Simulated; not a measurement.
Cubic perovskite CsPbF₃

Computed with PBEsol (plane waves, PAW).

Run with plane-wave cutoff 500 eV, 8×8×8 k mesh, Fermi–Dirac smearing 0.05 eV, scalar-relativistic PAW data made under PBE.

Cell: relaxed at this level.

* **equilibrium volume per atom**: 22.32 Å³/atom
* **lattice parameter a**: 4.815 Å
* **band gap**: 2.62 eV (on the SCF k mesh)

Spin–orbit coupling is not included; with these elements it can move the gap by several tenths of an eV or more.

It cost about 50 core-seconds (a rough figure) of CPU time.
